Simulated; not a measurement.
# A computed series for PbI2: stacking variants

Base system: PbI₂ in the CdI2 type structure (space group P-3m1, No. 164).

```
PbI2
1.0
    4.55992     0.00000     0.00000
   -2.27996     3.94900     0.00000
    0.00000     0.00000     7.05391
Pb I
1 2
Direct
  0.00000   0.00000   0.00000
  0.33333   0.66667   0.26672
  0.66667   0.33333   0.73328
```

Each stacking is fully relaxed; shifts are in units of two equally long in-plane lattice vectors at an acute angle to each other, not the obtuse pair of the cell above. In (b) the facing iodine atoms of neighbouring layers sit directly atop each other; in (a) and (c) they don't.

Calculations: r2SCAN+rVV10/PAW, scalar-relativistic without spin-orbit coupling.

Candidates:
(a) one layer a cell, next layer shifted by [1/3, 1/3], start R-3m
(b) one layer a cell, next layer shifted by [2/3, 2/3], start R-3m
(c) one layer a cell, next layer shifted by [0, 0], start P-3m1

Base values:

* **Band gap**: 2.58 eV

**Question.** Order them by band gap, highest first.

**Answer.** (b) one layer a cell, next layer shifted by [2/3, 2/3], start R-3m (2.68 eV), (a) one layer a cell, next layer shifted by [1/3, 1/3], start R-3m (2.60 eV), (c) one layer a cell, next layer shifted by [0, 0], start P-3m1 (2.58 eV)

With I and Pb present, leaving out spin-orbit coupling can shift gaps and masses markedly. Relaxations can't break the symmetry they start with, and stability was not tested.
